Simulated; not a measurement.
## Pd: response to strain

Consider Pd in the fcc (Cu type) structure (space group Fm-3m, No. 225; a = 3.878 Å; relaxed with 0.1 eV smearing). Axes: x, y, z lie along the cube axes.

Strains are applied to the cell and any free atomic positions relax; under biaxial strain the out-of-plane vector relaxes too; under stress the whole cell relaxes.

The values are results of PBEsol (PAW; 420 eV plane waves; without spin-orbit coupling), earlier PAW set, not measurements.

Notes on the quantities. energy relative to the base: free energy F.

```json
[
 {"variant": "base", "energy relative to the base": "0 meV/atom", "shortest interatomic distance": "5.181 bohr", "space group": "Fm-3m (No. 225)"},
 {"variant": "biaxial strain +2.47 %, plane normal [001], relaxed out of plane", "energy relative to the base": "+7.6 meV/atom", "shortest interatomic distance": "5.153 bohr", "space group": "I4/mmm (No. 139)"},
 {"variant": "biaxial strain −0.80 %, plane normal [110], relaxed out of plane", "energy relative to the base": "+1.7 meV/atom", "shortest interatomic distance": "5.140 bohr", "space group": "Immm (No. 71)"},
 {"variant": "biaxial strain +4.20 %, plane normal [110], relaxed out of plane", "energy relative to the base": "+47 meV/atom", "shortest interatomic distance": "5.017 bohr", "space group": "Immm (No. 71)"},
 {"variant": "biaxial strain +2.31 %, plane normal [111], relaxed out of plane", "energy relative to the base": "+15 meV/atom", "shortest interatomic distance": "5.152 bohr", "space group": "R-3m (No. 166)"},
 {"variant": "isotropic strain +4.47 %", "energy relative to the base": "(withheld)", "shortest interatomic distance": "5.413 bohr", "space group": "Fm-3m (No. 225)"},
 {"variant": "uniaxial strain ε_yy = +0.81 %", "energy relative to the base": "+0.7 meV/atom", "shortest interatomic distance": "5.181 bohr", "space group": "I4/mmm (No. 139)"},
 {"variant": "uniaxial strain ε_yy = +1.16 %", "energy relative to the base": "+1.5 meV/atom", "shortest interatomic distance": "5.181 bohr", "space group": "I4/mmm (No. 139)"},
 {"variant": "uniaxial stress, 2 GPa compression along x", "energy relative to the base": "+2.2 meV/atom", "shortest interatomic distance": "5.149 bohr", "space group": "I4/mmm (No. 139)"},
 {"variant": "tensor shear ε_yz = −0.60 %", "energy relative to the base": "+0.6 meV/atom", "shortest interatomic distance": "5.150 bohr", "space group": "Immm (No. 71)"}
]
```

Question: Complete the table.

Answer: 
- isotropic strain +4.47 %, energy relative to the base: +137 meV/atom

A biaxial case was relaxed in a doubled cell and then solved in the primitive one. Beyond what the load breaks, stability against distortions was not tested. All final runs are without spin polarisation. Pd lies near a magnetic instability that expansion can trigger; it was not tested.
